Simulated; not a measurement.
Subject: the energy of the reaction as written. Reaction: cell B + 4 Si (diamond) + 3/2 N2 (gas) + 5/2 O2 (gas) → cell A + 3/2 H2 (gas). Negative: the products are lower in energy.

Cell A: a slab of composition C18H3N3O5Si22 built on SiC (4H, P6₃mc) (0001), with 36 atoms on that crystal's sites, 51 atoms, hexagonal cell of 5.36 Å (24.9 Å²), symmetry P31m within 0.02 Å, 20.5 Å thick under 16 Å of vacuum, in-plane vectors held at the crystal's; planes from bottom to top: H3 | C3 | Si3 | C3 | Si3 | C3 | Si3 | C3 | Si3 | C3 | Si3 | C3 | Si3 | N3 | Si2 | O2 | Si2 | O3, its two faces unlike (dipole correction applied); foreign atoms: three times H bound to 1 C at 1.11 Å; three times N bound to 3 Si at 1.76–1.78 Å; two times O bound to 2 Si at 1.62 Å; three times O bound to 2 Si at 1.64 Å; spin state with PBE: run without spin, k-point mesh 5×5×1.
```yaml
crystal:
  lattice:
    - [5.35917, 0.00000, 0.00000]
    - [-2.67959, 4.64118, 0.00000]
    - [0.00000, 0.00000, 36.16915]
  atoms:
    - { symbol: Si, position: [0.33679, 0.33333, 0.61746] }
    - { symbol: C, position: [0.00000, 0.00313, 0.59994] }
    - { symbol: Si, position: [0.00000, 0.00228, 0.54745] }
    - { symbol: C, position: [0.33333, 0.00000, 0.53025] }
    - { symbol: Si, position: [0.33333, 0.00000, 0.47754] }
    - { symbol: C, position: [0.00000, 0.99968, 0.45980] }
    - { symbol: Si, position: [0.00000, 0.99978, 0.40741] }
    - { symbol: C, position: [0.33323, 0.33333, 0.38996] }
    - { symbol: Si, position: [0.33330, 0.33333, 0.33741] }
    - { symbol: C, position: [0.00000, 0.99998, 0.31975] }
    - { symbol: Si, position: [0.00000, 0.99999, 0.26737] }
    - { symbol: C, position: [0.33333, 0.00000, 0.25088] }
    - { symbol: Si, position: [0.66321, 0.99654, 0.61746] }
    - { symbol: C, position: [0.33021, 0.66354, 0.59994] }
    - { symbol: Si, position: [0.33106, 0.66439, 0.54745] }
    - { symbol: C, position: [0.66667, 0.66667, 0.53025] }
    - { symbol: Si, position: [0.66667, 0.66667, 0.47754] }
    - { symbol: C, position: [0.33366, 0.66699, 0.45980] }
    - { symbol: Si, position: [0.33356, 0.66689, 0.40741] }
    - { symbol: C, position: [0.66677, 0.00010, 0.38996] }
    - { symbol: Si, position: [0.66670, 0.00004, 0.33741] }
    - { symbol: C, position: [0.33335, 0.66669, 0.31975] }
    - { symbol: Si, position: [0.33334, 0.66668, 0.26737] }
    - { symbol: C, position: [0.66667, 0.66667, 0.25088] }
    - { symbol: Si, position: [0.00000, 0.67013, 0.61746] }
    - { symbol: C, position: [0.66979, 0.33333, 0.59994] }
    - { symbol: Si, position: [0.66894, 0.33333, 0.54745] }
    - { symbol: C, position: [0.00000, 0.33333, 0.52950] }
    - { symbol: Si, position: [0.00000, 0.33333, 0.47722] }
    - { symbol: C, position: [0.66634, 0.33333, 0.45980] }
    - { symbol: Si, position: [0.66644, 0.33333, 0.40741] }
    - { symbol: C, position: [0.00000, 0.66656, 0.38996] }
    - { symbol: Si, position: [0.00000, 0.66663, 0.33741] }
    - { symbol: C, position: [0.66665, 0.33333, 0.31975] }
    - { symbol: Si, position: [0.66666, 0.33333, 0.26737] }
    - { symbol: C, position: [0.00000, 0.33333, 0.25088] }
    - { symbol: H, position: [0.33333, 0.00000, 0.22030] }
    - { symbol: H, position: [0.66667, 0.66667, 0.22030] }
    - { symbol: H, position: [0.00000, 0.33333, 0.22031] }
    - { symbol: N, position: [0.39088, 0.33333, 0.66591] }
    - { symbol: N, position: [0.60912, 0.94245, 0.66591] }
    - { symbol: N, position: [0.00000, 0.72422, 0.66591] }
    - { symbol: Si, position: [0.66667, 0.66667, 0.68255] }
    - { symbol: O, position: [0.66667, 0.66667, 0.72731] }
    - { symbol: Si, position: [0.66667, 0.66667, 0.77224] }
    - { symbol: Si, position: [0.33333, 0.00000, 0.68255] }
    - { symbol: O, position: [0.33333, 0.00000, 0.72731] }
    - { symbol: Si, position: [0.33333, 0.00000, 0.77224] }
    - { symbol: O, position: [0.50013, 0.83346, 0.78698] }
    - { symbol: O, position: [0.49987, 0.33333, 0.78698] }
    - { symbol: O, position: [0.00000, 0.83321, 0.78698] }
```

Cell B: a slab of SiC (4H, P6₃mc) cut along (0001), 42 atoms, hexagonal cell of 5.36 Å (24.9 Å²), symmetry P3m1 within 0.02 Å, 15.8 Å thick under 16 Å of vacuum, in-plane vectors held at the crystal's; planes from bottom to top: H3 | C3 | Si3 | C3 | Si3 | C3 | Si3 | C3 | Si3 | C3 | Si3 | C3 | Si3 | H3, its two faces unlike (dipole correction applied); added, foreign or displaced atoms, above the top plane and below the bottom plane: three times H bound to 1 C at 1.11 Å; three times H bound to 1 Si at 1.50 Å; spin state with PBE: run without spin, k-point mesh 5×5×1.
```
CELL_PARAMETERS angstrom
      5.35917     0.00000     0.00000
     -2.67959     4.64118     0.00000
      0.00000     0.00000    31.89438
ATOMIC_POSITIONS crystal
  Si 0.33333 0.33333 0.70164
  C  0.00000 0.00000 0.68222
  Si 0.00000 0.00000 0.62272
  C  0.33333 0.00000 0.60294
  Si 0.33333 0.00000 0.54335
  C  0.00000 0.00000 0.52335
  Si 0.00000 0.00000 0.46395
  C  0.33333 0.33333 0.44416
  Si 0.33333 0.33333 0.38457
  C  0.00000 0.00000 0.36454
  Si 0.00000 0.00000 0.30516
  C  0.33333 0.00000 0.28646
  Si 0.66667 0.00000 0.70164
  C  0.33333 0.66667 0.68222
  Si 0.33333 0.66667 0.62272
  C  0.66667 0.66667 0.60294
  Si 0.66667 0.66667 0.54335
  C  0.33333 0.66667 0.52335
  Si 0.33333 0.66667 0.46395
  C  0.66667 0.00000 0.44416
  Si 0.66667 0.00000 0.38457
  C  0.33333 0.66667 0.36454
  Si 0.33333 0.66667 0.30516
  C  0.66667 0.66667 0.28646
  Si 0.00000 0.66667 0.70164
  C  0.66667 0.33333 0.68222
  Si 0.66667 0.33333 0.62272
  C  0.00000 0.33333 0.60294
  Si 0.00000 0.33333 0.54335
  C  0.66667 0.33333 0.52335
  Si 0.66667 0.33333 0.46395
  C  0.00000 0.66667 0.44416
  Si 0.00000 0.66667 0.38457
  C  0.66667 0.33333 0.36454
  Si 0.66667 0.33333 0.30516
  C  0.00000 0.33333 0.28646
  H  0.33333 0.00000 0.25180
  H  0.66667 0.66667 0.25180
  H  0.00000 0.33333 0.25180
  H  0.33333 0.33333 0.74868
  H  0.66667 0.00000 0.74868
  H  0.00000 0.66667 0.74868
```

Reference: Si (diamond, Fd-3m), 2 atoms in the cell, k-point mesh 10×10×10 on the run's own vectors. Conventional cell: a = 5.470 Å, b = 5.470 Å, c = 5.470 Å, α = 90.00°, β = 90.00°, γ = 90.00°.

Reference: an isolated H2 molecule (singlet) in a box of 11 × 11 × 13 Å.

Reference: an isolated N2 molecule (singlet) in a box of 11 × 11 × 13 Å.

Reference: an isolated O2 molecule (triplet) in a box of 11 × 11 × 13 Å.

Plane-wave PAW calculations with the program, its default PAW set, cutoff 420 eV, 500 eV for r2SCAN. The structures are at rest with PBE, within the held lattices; other levels are single points on them. HSE06 runs on coarser k-point meshes, mended by the PBE difference between the two meshes. Neutral cells; Fermi-Dirac smearing of at most 0.05 eV in the solids, energies taken to zero width. The lattices are those relaxed with PBE or held as stated, so at other levels the solids can be strained, which adds to the spread. Larger cells are relaxed from a start prepared with the learned potential CHGNet, on a coarser mesh till forces fall under 0.03 eV/Å, which some starts already meet. A dispersion term (D3(BJ), or D4 for r2SCAN) was computed beside these levels and is taken off wherever the name lacks it. No zero-point or thermal terms. No structure search was made; lower ones may exist. Values are for these cell sizes. Cell A has symmetry P31m within 0.02 Å and got no random move, so less symmetric positions, which may lie lower, weren't tried. Cell B has symmetry P3m1 within 0.02 Å and got no random move, so less symmetric positions, which may lie lower, weren't tried.

Question: Estimate the value that r2SCAN returns for this input.

Answer: -28.40 eV, for cell B + 4 Si (diamond) + 3/2 N2 (gas) + 5/2 O2 (gas) → cell A + 3/2 H2 (gas).

Question: List the value at the remaining levels and say how far they part.

Answer: 
| Method | value (eV) | less r2SCAN |
|---|---|---|
| PBE | -25.73 | 2.67 |
| HSE06 | -27.33 | 1.07 |

The levels shown span 2.67 eV, from r2SCAN (-28.40) to PBE (-25.73).
